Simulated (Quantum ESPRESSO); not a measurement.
# How a calculation on ZrNbCo₄ (F-43m, 6 atoms in the cell) responds to its settings

```xyz
6
Lattice="0.0000 3.4094 3.4094 3.4094 0.0000 3.4094 3.4094 3.4094 0.0000" Properties=species:S:1:pos:R:3 pbc="T T T"
Zr     0.0000     0.0000     0.0000
Nb     5.1141     5.1141     5.1141
Co     2.5549     2.5549     2.5549
Co     2.5549     4.2639     4.2639
Co     4.2639     4.2639     2.5549
Co     4.2639     2.5549     4.2639
```
Moments meant for the start (each program seeds them in its own way; μB, in the order of the atoms Zr Nb Co Co Co Co): 0.0 0.0 3.0 3.0 3.0 3.0.

Base run A: LDA (PZ), PSlibrary PAW (LDA) pseudopotentials (Quantum ESPRESSO), self-consistent single point.

Its settings: ecutwfc = 55 Ry; ecutrho = 330 Ry; occupations = smearing; smearing = marzari-vanderbilt; degauss = 0.0073499 Ry; nspin = 2; K_POINTS = automatic 5 5 5 0 0 0; conv_thr = 1e-10 Ry; mixing_beta = 0.4.

The starting cell comes from a database of computed structures (which also holds hypothetical and non-ambient phases and stackings), without a prior relaxation at this level. The moments shrank to a small part of their start or vanished, a state that need not be the lowest. The weak moment is not converged with the k-mesh here, so differences between runs on different meshes mix k-mesh error, smearing and a change of magnetic state, and are not the effect of smearing alone. In the base run, with a pressure of about -15 GPa the cell is away from its equilibrium volume at this level.

ΔF is the free energy per atom less that of run A. 

Run A gave: pressure (GPa) -14.68; largest force (eV/Å) 0.024; size of the net moment (μB/atom) 0.18; TS (meV/atom) -0.7; k-points 10.

Runs:
- B: degauss, K_POINTS = 0.002205 Ry, automatic 6 6 6 0 0 0
- C: degauss, K_POINTS = 0.0073499 Ry, automatic 6 6 6 0 0 0
- D: degauss, K_POINTS = 0.02205 Ry, automatic 6 6 6 0 0 0
- E: degauss, K_POINTS = 0.002205 Ry, automatic 7 7 7 0 0 0

Task: What does run E change against A?

Result: The free energy rises by 1.7 meV/atom, the pressure goes from -14.68 to -14.42 GPa, the largest force hardly changes (0.024 to 0.021 eV/Å) and the size of the net moment goes from 0.18 to 0.26 μB/atom.

Task: What does run D change against A?

Result: The free energy is nearly the same (within 1 meV/atom), the pressure goes from -14.68 to -15.05 GPa, the largest force goes from 0.024 to 0.017 eV/Å and the size of the net moment goes from 0.18 to 0.00 μB/atom.

```json
[
 {"run": "A", "ΔF (meV/atom)": "0.00", "pressure (GPa)": "-14.68", "largest force (eV/Å)": "0.024", "size of the net moment (μB/atom)": "0.18", "TS (meV/atom)": "-0.7", "k-points": "10"},
 {"run": "B", "ΔF (meV/atom)": "-0.11", "pressure (GPa)": "-14.94", "largest force (eV/Å)": "0.006", "size of the net moment (μB/atom)": "0.05", "TS (meV/atom)": "0.0", "k-points": "16"},
 {"run": "C", "ΔF (meV/atom)": "0.20", "pressure (GPa)": "-14.96", "largest force (eV/Å)": "0.006", "size of the net moment (μB/atom)": "0.00", "TS (meV/atom)": "-0.2", "k-points": "16"},
 {"run": "D", "ΔF (meV/atom)": "0.53", "pressure (GPa)": "-15.05", "largest force (eV/Å)": "0.017", "size of the net moment (μB/atom)": "0.00", "TS (meV/atom)": "-6.4", "k-points": "16"},
 {"run": "E", "ΔF (meV/atom)": "1.74", "pressure (GPa)": "-14.42", "largest force (eV/Å)": "0.021", "size of the net moment (μB/atom)": "0.26", "TS (meV/atom)": "-0.1", "k-points": "20"}
]
```
